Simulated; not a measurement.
## Defect calculation: N on the P site in zinc-blende InP

Calculation: PBE, PAW (plane waves to 420 eV). Details: 64-site cell; 2×2×2 shifted k-points; start: the P site; no spin–orbit coupling; energies good to tenths of an eV.

Neighbours after relaxation, in Å: of the N atom: In 2.28, In 2.28, In 2.28, In 2.28.

Formation energies E_f are those of the neutral cell. Chemical conditions: In-rich (Δμ(P) = -0.49 eV, Δμ(N) = -0.12 eV, bounded by P3N5 (C2/c); only phases computed here count, gases as isolated molecules at 0 K); P-rich (Δμ(P) = 0.00 eV, Δμ(N) = -0.41 eV, bounded by P3N5 (C2/c); only phases computed here count, gases as isolated molecules at 0 K). Reference phases: N: N2 molecule in a box, P: black phosphorus.

| charge | moment (μB) | largest move off a lattice site (Å) | E_f, In-rich (eV) | E_f, P-rich (eV) |
|---|---|---|---|---|
| 0 | not spin-polarised | 0.30 | 1.18 | 1.96 |
